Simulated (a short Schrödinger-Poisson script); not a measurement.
## MOS inversion layer, ZrO2 on p-type Si(111)

Structure: MOS inversion layer, ZrO2 on p-type Si(111), at 300 K.

| layer | material | thickness (nm) | Na (cm⁻³) |
|---|---|---|---|
| 1 | ZrO2 | 5.4 | - |
| 2 | Si | 910 | 6.6e17 |

The device is made up for the run: typed textbook-type constants, with dimensions and the other settings drawn at random. ZrO2: permittivity 25, conduction-band edge (eV) 1.45, gap (eV) 5.7, electron mass (mₑ) 0.3. Si: permittivity 11.7, conduction-band edge (eV) 0, gap (eV) 1.124, Nv at 300 K (cm⁻³) 3.1e19.

Channel valleys (confinement mass, in-plane density-of-states mass, number): Δ6 0.258, 0.358, 6. At the gate the conduction-band edge of layer 1 lies 1.93 eV − eVg above the Fermi level of the channel; the field vanishes at the back. Gaps are held at their typed values at every temperature. Mesh 0.03 nm at interfaces.

From a short Schrödinger-Poisson script (our own, NumPy): 1D Poisson equation in equilibrium, electrons quantum, Hartree (BenDaniel-Duke, 12 states a valley, the channel's in-plane mass for all, wave functions ending at the dielectric), parabolic valleys, classical holes, full ionisation, no traps, pinning or gate leakage.

```
Vg (V)  electrons (cm⁻²)  C (μF/cm²)  Δ6 E0 (meV)  Δ6 E1 (meV)
------  ----------------  ----------  -----------  -----------
0.3               2.65e6       0.258        413.9        511.1
0.35              1.44e7       0.251        370.0        469.7
0.4               7.90e7       0.244        326.0        428.0
0.45              4.36e8       0.239        281.8        386.0
0.5               2.42e9       0.243        237.5        343.9
0.55             1.32e10       0.290        193.6        302.0
0.6              6.59e10       0.510        151.9        262.5
0.65             2.47e11        1.01        117.6        230.5
0.7              6.13e11        1.51         93.9        209.4
0.75             1.12e12        1.83         78.0        196.2
0.8              1.71e12        2.03         66.6        187.7
0.85             2.36e12        2.16         57.9        181.9
0.9              3.05e12        2.26         50.9        177.7
0.95             3.77e12        2.34         45.1        174.6
1                4.51e12        2.40         40.0        172.2
1.05             5.26e12        2.45         35.5        170.5
1.1              6.04e12        2.50         31.5        169.1
1.15             6.82e12        2.53         27.9        168.0
1.2              7.62e12        2.57         24.6        167.3
1.25             8.43e12        2.60         21.5        166.7
```

Gate voltages with under 1e6 electrons/cm² are left out.

Subbands count from the Fermi level.
